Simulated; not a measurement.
## CaF2: carrier doping

Base system: CaF$_{2}$ in the fluorite structure (space group Fm-3m, No. 225; a = 5.5111 Å).

Carriers are added at fixed cell with a uniform background; the Fermi–Dirac width is that of 300 K. All runs are without spin polarisation and keep the atoms on their ideal sites, so the holes are spread over the F 2p bands; real holes in CaF$_{2}$ self-trap on pairs of fluorine ions, which these cells can't show.

Levels (PAW): PBE (420 eV, no SOC); PBEsol (420 eV, without spin-orbit coupling).

The base cell above is that of PBE; each level relaxes its own structures.

```csv
case,"gap between the host's bands, PBE","gap between the host's bands, PBEsol"
electrons 1.0×10^21 cm⁻³,7.07 eV,7.16 eV
electrons 1.5×10^21 cm⁻³,7.03 eV,7.13 eV
electrons 7.0×10^21 cm⁻³,6.76 eV,___
electrons 1.0×10^22 cm⁻³,6.67 eV,6.81 eV
holes 1.0×10^21 cm⁻³,7.22 eV,___
holes 1.5×10^21 cm⁻³,7.26 eV,7.37 eV
holes 7.0×10^21 cm⁻³,7.71 eV,___
holes 1.0×10^22 cm⁻³,7.96 eV,___
```

Question: What belongs in the blanks?

Answer: 
- electrons 7.0×10^21 cm⁻³, gap between the host's bands, PBEsol: 6.89 eV
- holes 1.0×10^21 cm⁻³, gap between the host's bands, PBEsol: 7.33 eV
- holes 7.0×10^21 cm⁻³, gap between the host's bands, PBEsol: 7.81 eV
- holes 1.0×10^22 cm⁻³, gap between the host's bands, PBEsol: 8.05 eV

PBE lies below PBEsol in every row, by roughly 0.1 eV. They put the cases in the same order.

Carriers are added with a uniform compensating background; total energy and stress of such cells depend on the potential's zero and are not compared; many-body gap narrowing is missing at this level. Whether these cells are dynamically stable was not tested.
